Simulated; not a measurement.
Cell of ZrSe2 on GaN-ML (ZrSe2 octahedral (1T); GaN-ML a predicted or substrate-bound sheet, here free; layers strained to one cell), atoms relaxed in a fixed cell:

```xyz
17
Lattice="6.4141 0.0000 0.0000 -3.2070 5.5548 0.0000 0.0000 0.0000 24.6100" Properties=species:S:1:pos:R:3 pbc="T T T"
Ga     0.0008     1.8488     9.0970
Ga    -1.6064     4.6297     9.0970
Ga     3.2070     1.8516     9.1548
Ga     1.6056     4.6311     9.0970
N      1.6035     0.9249     9.0948
N      0.0000     3.7032     9.0288
N      4.8114     0.9262     9.0948
N      3.2063     3.7037     9.0948
Se     3.2070     1.8516    12.3271
Se     0.0000     0.0000    12.3258
Se     0.0000     3.7032    12.3365
Zr     1.0654     1.8515    13.9462
Zr     1.0710     5.5517    13.9462
Zr    -2.1363     3.7064    13.9462
Se     2.1426     3.7017    15.5611
Se     5.3415     1.8484    15.5611
Se    -1.0700     5.5594    15.5611
```

These are PBE+D3(BJ) (plane waves to 420 eV, PAW) values and carry that method's errors. Spin–orbit coupling is left out. Its k-point mesh 6×6×1, Fermi–Dirac width 0.01 eV. A dipole correction is on.

**Question.** Give the plane-averaged electrostatic potential energy of an electron along the normal (the smooth PAW potential), about its mean over the cell, from 5 Å under the lowest atom to 5 Å over the highest.

**Answer.** 
```tsv
z (Å)	V (eV)
4.102	3.06
4.238	3.06
4.375	3.06
4.512	3.06
4.649	3.06
4.785	3.06
4.922	3.06
5.059	3.06
5.195	3.06
5.332	3.06
5.469	3.06
5.606	3.06
5.742	3.05
5.879	3.05
6.016	3.05
6.152	3.05
6.289	3.04
6.426	3.04
6.563	3.02
6.699	3.01
6.836	2.98
6.973	2.95
7.110	2.90
7.246	2.82
7.383	2.71
7.520	2.54
7.656	2.30
7.793	1.93
7.930	1.38
8.067	0.54
8.203	-0.78
8.340	-2.76
8.477	-5.49
8.614	-8.64
8.750	-11.68
8.887	-14.06
9.024	-15.33
9.160	-15.28
9.297	-13.93
9.434	-11.55
9.571	-8.64
9.707	-5.70
9.844	-3.19
9.981	-1.24
10.117	0.17
10.254	1.06
10.391	1.63
10.528	1.99
10.664	2.19
10.801	2.25
10.938	2.18
11.075	1.94
11.211	1.51
11.348	0.72
11.485	-0.55
11.621	-2.00
11.758	-3.12
11.895	-3.85
12.032	-4.32
12.168	-4.68
12.442	-5.35
12.578	-5.74
12.715	-6.18
12.852	-6.65
12.989	-7.05
13.125	-7.50
13.262	-8.45
13.399	-10.16
13.535	-12.21
13.672	-14.03
13.809	-15.27
13.946	-15.71
14.082	-15.26
14.219	-14.01
14.356	-12.18
14.493	-10.12
14.629	-8.41
14.766	-7.45
14.903	-6.99
15.039	-6.58
15.176	-6.11
15.313	-5.67
15.450	-5.27
15.586	-4.92
15.723	-4.59
15.860	-4.22
15.996	-3.73
16.133	-2.99
16.270	-1.84
16.407	-0.37
16.543	0.94
16.680	1.77
16.817	2.28
16.954	2.61
17.090	2.83
17.227	2.98
17.364	3.07
17.500	3.13
17.637	3.17
17.774	3.20
17.911	3.22
18.047	3.23
18.184	3.24
18.321	3.24
18.457	3.25
18.594	3.25
18.731	3.25
18.868	3.25
19.004	3.25
19.141	3.25
19.278	3.25
19.415	3.25
19.551	3.25
19.688	3.25
19.825	3.25
19.961	3.25
20.098	3.25
20.235	3.25
20.372	3.25
20.508	3.25
```
